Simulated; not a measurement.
The reference is ZrSe₂ in the CdI2 type structure (space group P-3m1, No. 164; a = 3.660 Å, c = 5.841 Å; layered, stacked along the Cartesian z axis; relaxed with 0.1 eV smearing). Axes: x lies along a and z along c of the hexagonal cell.

The values are results of PBEsol-D3(BJ), no spin-orbit coupling, not measurements.

Base values:

```
Property                         Value
-----------------------------  -------
Shortest interatomic distance  2.655 Å
Pressure                       0.0 GPa
```

Now apply this change: a pure shear with ε_xz = ε_zx = 0.0086; the atoms relax in the strained cell.

Problem. How does this affect the energy relative to the base?

Solution. The energy rises by 0.5 meV/atom.

Problem. How does this affect the shortest interatomic distance?

Solution. The shortest interatomic distance drops by 0.002 Å, from 2.655 Å to 2.653 Å.

Problem. Predict the new largest internal atomic displacement.

Solution. The largest internal atomic displacement is 0.025 Å.

Problem. What happens to the pressure?

Solution. The pressure (mean of the normal stresses, compression positive) stays 0.0 GPa.

No phonon test of stability was made. The final runs are not spin-polarised.
